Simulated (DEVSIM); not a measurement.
System: Ti/ZrO2/p-Si capacitor, at 350 K.

Layer 1 from the left is ZrO2, thickness (nm) 3.70. Layer 2 from the left is Si, thickness (nm) 14000, Na (cm⁻³) 1.6e15.

Metal gate on the left, work function 4.33 eV. Fixed charge at the semiconductor interface -6.9e10 cm⁻² (in units of +e); no interface traps.

The device is made up for the run: typed textbook-type constants, with dimensions and the other settings drawn at random. Values at 300 K; Nc and Nv go as T^1.5, mobilities as T to minus their exponent, the gap by Varshni's rule with the affinity fixed.

ZrO2: gap (eV) 5.7, affinity (eV) 2.6, permittivity 25. Si: gap (eV) 1.124, affinity (eV) 4.05, permittivity 11.7, Nc (cm⁻³) 2.86e19, Nv (cm⁻³) 3.1e19, Varshni α (eV/K) 0.000473, Varshni β (K) 636.

DEVSIM, 1D Poisson equation in equilibrium, Boltzmann statistics, complete ionisation; no quantum confinement or tunnelling. Metal contacts follow the ideal Schottky-Mott rule: no Fermi-level pinning, no interface dipoles.

Task: What does the simulation give for the minimum of the low-frequency capacitance?

Result: minimum of the low-frequency capacitance 0.0195 μF/cm².
